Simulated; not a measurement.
Input:

End structure of the (112) surface of germanium, 1 pair of surface atoms bonded, Cl on a paired Ge at depth 0.0 Å, H on the other 5 dangling bonds (bottom of the slab: built like the top, H on every dangling bond, free):

```yaml
crystal:
  lattice:
    - [8.14587, 0.00000, 0.00000]
    - [0.00000, 9.97661, 0.00000]
    - [0.00000, 0.00000, 30.50000]
  atoms:
    - { symbol: Ge, position: [0.09434, 0.00848, 0.32337] }
    - { symbol: Ge, position: [0.40622, 0.00848, 0.32359] }
    - { symbol: Ge, position: [0.00949, 0.24693, 0.32037] }
    - { symbol: Ge, position: [0.49059, 0.24701, 0.32078] }
    - { symbol: Ge, position: [0.24939, 0.34265, 0.35861] }
    - { symbol: Ge, position: [0.75057, 0.32401, 0.35642] }
    - { symbol: Ge, position: [0.24994, 0.58779, 0.35951] }
    - { symbol: Ge, position: [0.75014, 0.57574, 0.35812] }
    - { symbol: Ge, position: [0.50226, 0.66685, 0.39592] }
    - { symbol: Ge, position: [0.99780, 0.66697, 0.39591] }
    - { symbol: Ge, position: [0.49527, 0.91658, 0.39562] }
    - { symbol: Ge, position: [0.00459, 0.91663, 0.39532] }
    - { symbol: Ge, position: [0.75041, 0.00096, 0.43278] }
    - { symbol: Ge, position: [0.24943, 0.99886, 0.43589] }
    - { symbol: Ge, position: [0.74960, 0.24993, 0.43405] }
    - { symbol: Ge, position: [0.25036, 0.25022, 0.43434] }
    - { symbol: Ge, position: [0.00000, 0.33333, 0.47270] }
    - { symbol: Ge, position: [0.50000, 0.33333, 0.47270] }
    - { symbol: Ge, position: [0.00000, 0.58333, 0.47270] }
    - { symbol: Ge, position: [0.50000, 0.58333, 0.47270] }
    - { symbol: Ge, position: [0.25000, 0.66667, 0.51125] }
    - { symbol: Ge, position: [0.75000, 0.66667, 0.51125] }
    - { symbol: Ge, position: [0.25000, 0.91667, 0.51125] }
    - { symbol: Ge, position: [0.75000, 0.91667, 0.51125] }
    - { symbol: Ge, position: [0.49972, 0.99980, 0.54953] }
    - { symbol: Ge, position: [0.00053, 0.99984, 0.54994] }
    - { symbol: Ge, position: [0.50074, 0.25097, 0.54820] }
    - { symbol: Ge, position: [0.99903, 0.24881, 0.55101] }
    - { symbol: Ge, position: [0.74585, 0.33360, 0.58865] }
    - { symbol: Ge, position: [0.25340, 0.33501, 0.58782] }
    - { symbol: Ge, position: [0.75220, 0.58306, 0.58800] }
    - { symbol: Ge, position: [0.24805, 0.58445, 0.58824] }
    - { symbol: Ge, position: [0.99941, 0.67356, 0.62600] }
    - { symbol: Ge, position: [0.50080, 0.66242, 0.62467] }
    - { symbol: Ge, position: [0.99887, 0.92492, 0.62747] }
    - { symbol: Ge, position: [0.50194, 0.90776, 0.62521] }
    - { symbol: Ge, position: [0.25872, 0.99954, 0.66338] }
    - { symbol: Ge, position: [0.74162, 0.00290, 0.66388] }
    - { symbol: Ge, position: [0.34610, 0.23828, 0.65932] }
    - { symbol: Ge, position: [0.66016, 0.24177, 0.66088] }
    - { symbol: H, position: [0.03170, 0.92588, 0.28350] }
    - { symbol: H, position: [0.46949, 0.92600, 0.28377] }
    - { symbol: H, position: [0.00929, 0.29674, 0.27195] }
    - { symbol: H, position: [0.49074, 0.29679, 0.27235] }
    - { symbol: H, position: [0.25016, 0.63689, 0.31100] }
    - { symbol: H, position: [0.74990, 0.63030, 0.31018] }
    - { symbol: H, position: [0.99958, 0.61958, 0.67390] }
    - { symbol: H, position: [0.50052, 0.61426, 0.67319] }
    - { symbol: H, position: [0.26019, 0.95155, 0.71191] }
    - { symbol: H, position: [0.74096, 0.95223, 0.71212] }
    - { symbol: Cl, position: [0.25307, 0.35430, 0.71611] }
    - { symbol: H, position: [0.71824, 0.32517, 0.70091] }
```

Set-up: 52 atoms, 14.0 Å thick at the start with caps and adatoms; mesh 4x3x1; 0.025 eV smearing; dipole correction on; 8 atoms held, the rest relaxed; no symmetry held; no spin, no spin-orbit, no U. In PBE it lies 0.02 eV a 1x1 cell over the lowest computed structure of the same composition (1 pair of surface atoms bonded, Cl on a one-bond Ge at depth 1.2 Å, H on the other 5 dangling bonds).

Problem. Estimate the highest filled level below the top vacuum level that PBE returns for this input.

Solution. 5.05 eV

Problem. Estimate the gap of the slab on its k-mesh that PBE returns for this input.

Solution. 0.77 eV
